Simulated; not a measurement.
Input for In-slab on GaN-ML (a single point at a fixed geometry taken from an earlier run, not relaxed with r2SCAN) (with Ga/N of the lower layer towards In of the upper; facing In atop N, held by symmetry; GaN-ML a predicted or substrate-bound sheet, here free; layers strained to one cell):

Input:
```yaml
crystal:
  lattice:
    - [3.207047214, 0.0, 0.0]
    - [-1.603523607, 2.777384359, 0.0]
    - [0.0, 0.0, 29.241]
  atoms:
    - { symbol: Ga, position: [0.333333333, 0.666666667, 0.302332656] }
    - { symbol: N, position: [0.666666667, 0.333333333, 0.300563248] }
    - { symbol: In, position: [0.666666667, 0.333333333, 0.410764743] }
    - { symbol: In, position: [0.333333333, 0.666666667, 0.509145684] }
    - { symbol: In, position: [0.0, 0.0, 0.603889846] }
    - { symbol: In, position: [0.666666667, 0.333333333, 0.700884122] }
  symmetry: { detect: true }
basis:
  ecutwfc: 500
  ecutrho_ratio: 4
  xc_grid: 4
kpoints:
  mp_grid: { grid: [15, 15, 1] }
hamiltonian:
  xc: r2scan
  dispersion: none
  pseudopotentials: { kind: paw }
scf:
  n_extra_bands: 17
  occupations: { method: fermi_dirac, width: 0.05 }
  convergence: { dr2_threshold: 0.000000001 }
output:
  eigenvalues: true
efield:
  axis: 3
  dipole_correction: true
```

Computed with r2SCAN (plane waves to 500 eV, PAW). Scalar-relativistic, without spin–orbit coupling. Its k-point mesh 15×15×1, Fermi–Dirac width 0.05 eV. A dipole correction is on.

### Question
What does the end of the output print (band table and long remarks left out, numbers rounded to eight decimals)?

### Answer
```
SCF converged after 12 iterations
an eigenvalue changed by more than its tolerance at an iteration that met the thresholds in force, so the SCF went on 1 time …
Free energy (F): -26622.427723 eV
Harris-Foulkes:  -26622.427723 eV  (|F-HF|=7.28e-12)
Internal energy: -26622.414337 eV  (E = F + TS)
E sigma→0 (E₀):  -26622.421030 eV
Entropy (-TS):   -0.013386 eV (-2.231 meV/atom)
Fermi energy:    3.203505 eV
Dipole field:    D = -0.010429 V/Å  (p = -0.015011 e·Å, saw-weighted, corrected)
Work function:   Φ+ = 3.8762 eV   Φ− = 3.5712 eV
Levels:          The Fermi level and band energies are counted from a zero that moves with the ramp; work functions are not
--- Per-component energies (eV) ---
  E_band       = -650.071957
  E_kinetic    = 1210.601777
  E_local      = -66414.316886  (includes V_loc(G=0)·N_el)
  E_nonlocal   = 1941.260101
  E_hartree    = 32414.245115
  E_xc         = -926.980749
  E_vxc        = -573.386183  (∫ρ·V_xc dr)
  E_paw        = -18861.173441  (= ΣΔE_a)
  E_vpaw       = -1681.321734  (= ΣTr[D̂ρ^β])
  E_aug_tail   = 0.000013  (compensation charges beyond the density's cutoff)
  E_vtau       = 38.813144  (kinetic-family band-sum trace: ∫τ·v_τ [+ j·A + Jᵃ·Aᵃ] dr)
  E_efield     = 0.000078  (sawtooth field / dipole correction)
  E_vefield    = -0.212282  (∫n·V_field dr)
  E_ewald      = 24010.770106
  E_core_change = 3.179549  (= ΣΔE_core)
  E_smearing   = -0.013386  (= −TS)
  E_closure    = 0.000000  (closes the sum)
  Σ components = -26622.427723   (vs F -26622.427723, Δ=0.00e0)
```

Cost: around 80 core-seconds (rough).
